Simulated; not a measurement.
One base run on GeO2 (P3_121, 9 atoms in the cell) and variants with one or two settings moved

```xyz
9
Lattice="4.9545 0.0000 0.0000 -2.4773 4.2908 0.0000 0.0000 0.0000 5.6379" Properties=species:S:1:pos:R:3 pbc="T T T"
Ge     1.3641     2.3627     0.0000
Ge     2.2263     0.0000     1.8793
Ge    -1.1132     1.9280     3.7586
O      0.5294     1.6974     4.2623
O      0.7426     3.9005     0.5037
O     -1.2720     2.9836     2.3830
O      1.2053     1.3072     1.3757
O      3.0067     2.5933     5.1343
O      3.2198     0.3902     3.2550
```

Base run A: HSE06, PAW files made with PBE, self-consistent single point.

Its settings: basis.ecutwfc = 30.9 Ry; kpoints.mp_grid.grid = 4 4 3; hamiltonian.xc = hse06; hamiltonian.pseudopotentials = {kind: paw} (the program's default PAW files); scf.occupations.method = fermi_dirac; scf.occupations.width = 0.0007 Ry.

The starting cell comes from a database of computed structures (which also holds hypothetical and non-ambient phases and stackings), without a prior relaxation at this level. Its lattice was rescaled by a random factor within 2.5 % of one. The program's pressure includes its estimate of the finite-basis (Pulay) stress.

ΔF is the free energy per atom less that of run A. A dash stands where there is no value to compare (another energy zero or no entropy term, no result, no spin, no clean gap, or a mesh too coarse for one). Absolute energies have different zeros for different potentials, functionals, Hubbard and dispersion terms and are not compared across them.

Runs:
- B: hamiltonian.xc: hse06 → pbe [PBE]
- C: hamiltonian.xc: hse06 → pbe0 [PBE0]
- D: kpoints.mp_grid.grid: 4 4 3 → 2 2 2
- E: scf.convergence.dr2_threshold: default (1e-07 eV) → 0.001 eV
- F: scf.mixing.preconditioner: default (the program chose none) → kerker
- G: scf.exx.singularity: default → regularized
- H: scf.eigensolver.kind: default (the program chose davidson) → davidson
- I: scf.mixing.algorithm: default (the program chose MSR1) → msr1; scf.mixing.ndim: default → 4

| run | ΔF (meV/atom) | pressure (GPa) | largest force (eV/Å) | gap on the mesh (eV) | k-points |
|---|---|---|---|---|---|
| A | 0.00 | 2.62 | 0.043 | 5.602 | 9 |
| B | – | 9.63 | 0.663 | 3.706 | 9 |
| C | – | 2.54 | 0.042 | 6.350 | 9 |
| D | 1.95 | 2.62 | 0.038 | 5.612 | 4 |
| E | 0.00 | 2.62 | 0.043 | 5.602 | 9 |
| F | 0.00 | 2.62 | 0.043 | 5.602 | 9 |
| G | – | 2.62 | 0.043 | 5.603 | 9 |
| H | 0.00 | 2.62 | 0.043 | 5.602 | 9 |
| I | 0.00 | 2.62 | 0.043 | 5.602 | 9 |

Run B against A: The pressure goes from 2.62 to 9.63 GPa, the largest force goes from 0.043 to 0.663 eV/Å and the gap on the mesh goes from 5.602 to 3.706 eV.

Run D against A: The free energy rises by 2.0 meV/atom, the pressure stays at 2.62 GPa, the largest force goes from 0.043 to 0.038 eV/Å and the gap on the mesh goes from 5.602 to 5.612 eV.

Run C against A: The pressure hardly changes (2.62 to 2.54 GPa), the largest force hardly changes (0.043 to 0.042 eV/Å) and the gap on the mesh goes from 5.602 to 6.350 eV.

Keys are those of the program.
